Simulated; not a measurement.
## One structure in several materials: (100) film, 4 layers, bare

Computed with PBE (plane waves to 420 eV, PAW).

Model cells with vacuum, each cut from its own PBE crystal and relaxed in the symmetry of the start; in-plane lattice held, smallest surface cell. Spin was allowed only where a name says so.

No spin-orbit coupling.

```csv
material,work function (eV)
Pb (fcc),…
"Ni (fcc), spin-polarised, net moment 2.7 μB",4.90
Ca (fcc),…
Al (fcc),4.33
Cu (fcc),4.51
Ag (fcc),4.16
Au (fcc),5.04
```

Problem. Complete the blanks.

Solution. 
- Pb (fcc), work function (eV): 3.80
- Ca (fcc), work function (eV): 2.76
